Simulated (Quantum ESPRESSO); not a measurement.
Input and output of a self-consistent single point for F2 (P1, 4 atoms in the cell) (Quantum ESPRESSO).

Computed with PBEsol, GBRV 1.5 ultrasoft (PBESOL) pseudopotentials (plane waves; Quantum ESPRESSO 7.5).

The change in words: lattice scaled by 0.98; K_POINTS: automatic 5 5 2 0 0 0 → automatic 13 13 6 0 0 0. Reference geometry:
```
F2
1.0
    2.56910    -1.59194     0.00000
    2.56910     1.59194     0.00000
   -0.56492     0.00000     6.63070
F
4
Direct
  0.59666   0.91616   0.60550
  0.40417   0.08467   0.40204
  0.08467   0.40417   0.90204
  0.91533   0.59583   0.09796
```

Reference input (self-consistent single point, DFT, PBEsol, plane waves, GBRV 1.5 ultrasoft (PBESOL) pseudopotentials): ecutwfc = 40 Ry; ecutrho = 200 Ry; occupations = smearing; smearing = fd; degauss = 0.000734986 Ry; potentials = {F: f_pbesol_v1.4.uspp.F.UPF}; K_POINTS = automatic 5 5 2 0 0 0; conv_thr = 1e-08 Ry; mixing_beta = 0.4. This run's input differs from it in these lines:

```diff
@@ -24,12 +24,12 @@
 ATOMIC_POSITIONS angstrom
-F     3.5445241245    0.5086264275    4.0148936642
-F     1.0287593849   -0.5086264275    2.6658054219
-F     0.7462993849    0.5086264275    5.9811539219
-F     3.8269846151   -0.5086264275    0.6495430781
+F     3.4736334603    0.4984538670    3.9345957546
+F     1.0081840559   -0.4984538670    2.6124892893
+F     0.7313730559    0.4984538670    5.8615307893
+F     3.7504449441   -0.4984538670    0.6365522107
 K_POINTS automatic
-5 5 2  0 0 0
+13 13 6  0 0 0
 CELL_PARAMETERS angstrom
-   2.5691020000    -1.5919450000     0.0000000000
-   2.5691020000     1.5919450000     0.0000000000
-  -0.5649200000     0.0000000000     6.6306970000
+   2.5177200000    -1.5601060000     0.0000000000
+   2.5177200000     1.5601060000     0.0000000000
+  -0.5536220000     0.0000000000     6.4980830000
```

Log, with long lists cut:

```
     Self-consistent Calculation

     iteration #  1     ecut=    40.00 Ry     beta= 0.40

     Threshold (ethr) on eigenvalues was too large:
     Diagonalizing with lowered threshold

     total energy              =    -193.43903209 Ry
     estimated scf accuracy    <       0.26043044 Ry

     iteration #  2     ecut=    40.00 Ry     beta= 0.40

     total energy              =    -193.41067784 Ry
     estimated scf accuracy    <       0.07151942 Ry

     iteration #  3     ecut=    40.00 Ry     beta= 0.40

     total energy              =    -193.41417916 Ry
     estimated scf accuracy    <       0.00201470 Ry

   [... 3 blocks of this kind left out ...]

     iteration #  7     ecut=    40.00 Ry     beta= 0.40

     total energy              =    -193.41437631 Ry
     estimated scf accuracy    <       0.00000006 Ry

     iteration #  8     ecut=    40.00 Ry     beta= 0.40
     End of self-consistent calculation

     Number of k-points >= 100: set verbosity='high' to print the bands.

     the Fermi energy is    -1.3604 ev

!    total energy              =    -193.41437651 Ry
     estimated scf accuracy    <          9.1E-09 Ry
     smearing contrib. (-TS)   =       0.00000000 Ry
     internal energy E=F+TS    =    -193.41437651 Ry

     convergence has been achieved in   8 iterations

     Forces acting on atoms (cartesian axes, Ry/au):

     atom    1 type  1   force =     0.00092921    0.01154966   -0.02980184
     atom    2 type  1   force =    -0.00095722   -0.01163126    0.02875876
     atom    3 type  1   force =     0.00114271   -0.00968287   -0.02361651
     atom    4 type  1   force =    -0.00111470    0.00976447    0.02465959

     Total force =     0.057820     Total SCF correction =     0.000391

          total   stress  (Ry/bohr**3)                   (kbar)     P=        8.53
   0.00008299  -0.00000765   0.00000819           12.21       -1.13        1.20
  -0.00000765   0.00007396   0.00017049           -1.13       10.88       25.08
   0.00000819   0.00017049   0.00001692            1.20       25.08        2.49

   JOB DONE.
```

The run converged in 8 iterations. Against the reference run the free energy goes down by 1.4 meV/atom, the pressure goes from -2.54 to 0.85 GPa, the largest force goes from 1.607 to 0.822 eV/Å and the gap on the mesh goes from 2.235 to 2.490 eV.

The starting cell comes from a database of computed structures (which also holds hypothetical and non-ambient phases and stackings), without a prior relaxation at this level. Its lattice was rescaled by up to half a per cent. One atom was moved a little off its site on purpose. For this run, on top of that: lattice scaled by 0.98.

Cost on one core of a shared machine: roughly 70 s.
